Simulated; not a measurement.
Start of a relaxation of BeS/ZnO zinc blende (001) superlattice Be6Zn6O5S7 on ZnO, with like interfaces (ZnO held in this type, which need not be the stable form):

```
CELL_PARAMETERS angstrom
      3.26561     0.00000     0.00000
      0.00000     3.26561     0.00000
      0.00000     0.00000    29.03150
ATOMIC_POSITIONS crystal
  Be 0.00000 0.00000 0.04327
  S  0.50000 0.00000 0.08655
  Be 0.50000 0.50000 0.12982
  S  0.00000 0.50000 0.17309
  Be 0.00000 0.00000 0.21636
  S  0.50000 0.00000 0.25964
  Be 0.50000 0.50000 0.30291
  S  0.00000 0.50000 0.34618
  Be 0.00000 0.00000 0.38946
  S  0.50000 0.00000 0.43273
  Be 0.50000 0.50000 0.47600
  S  0.00000 0.50000 0.51927
  Zn 0.00000 0.00000 0.56080
  O  0.50000 0.00000 0.60056
  Zn 0.50000 0.50000 0.64033
  O  0.00000 0.50000 0.68010
  Zn 0.00000 0.00000 0.71987
  O  0.50000 0.00000 0.75964
  Zn 0.50000 0.50000 0.79941
  O  0.00000 0.50000 0.83917
  Zn 0.00000 0.00000 0.87894
  O  0.50000 0.00000 0.91871
  Zn 0.50000 0.50000 0.95848
  S  0.00000 0.50000 0.00000
```

These are PBE (plane waves to 420 eV, PAW) values and carry that method's errors. Scalar-relativistic, without spin–orbit coupling. Its k-point mesh 7×7×1, Fermi–Dirac width 0.01 eV.

Held fixed: cell quantities a, b, angles; free forces relaxed under 0.02 eV/Å.

Question: What does it relax into, and how much energy is released?

Answer: The energy falls by 1.572 eV, and the end has space group P-4m2, which the start had and the run cannot lower.

```
CELL_PARAMETERS angstrom
      3.26561     0.00000     0.00000
      0.00000     3.26561     0.00000
      0.00000     0.00000    29.95937
ATOMIC_POSITIONS crystal
  Be 0.00000 0.00000 0.04802
  S  0.50000 0.00000 0.09050
  Be 0.50000 0.50000 0.13280
  S  0.00000 0.50000 0.17508
  Be 0.00000 0.00000 0.21736
  S  0.50000 0.00000 0.25964
  Be 0.50000 0.50000 0.30192
  S  0.00000 0.50000 0.34420
  Be 0.00000 0.00000 0.38648
  S  0.50000 0.00000 0.42877
  Be 0.50000 0.50000 0.47125
  S  0.00000 0.50000 0.51277
  Zn 0.00000 0.00000 0.56634
  O  0.50000 0.00000 0.60509
  Zn 0.50000 0.50000 0.64407
  O  0.00000 0.50000 0.68237
  Zn 0.00000 0.00000 0.72111
  O  0.50000 0.00000 0.75964
  Zn 0.50000 0.50000 0.79816
  O  0.00000 0.50000 0.83691
  Zn 0.00000 0.00000 0.87521
  O  0.50000 0.00000 0.91418
  Zn 0.50000 0.50000 0.95293
  S  0.00000 0.50000 0.00650
```
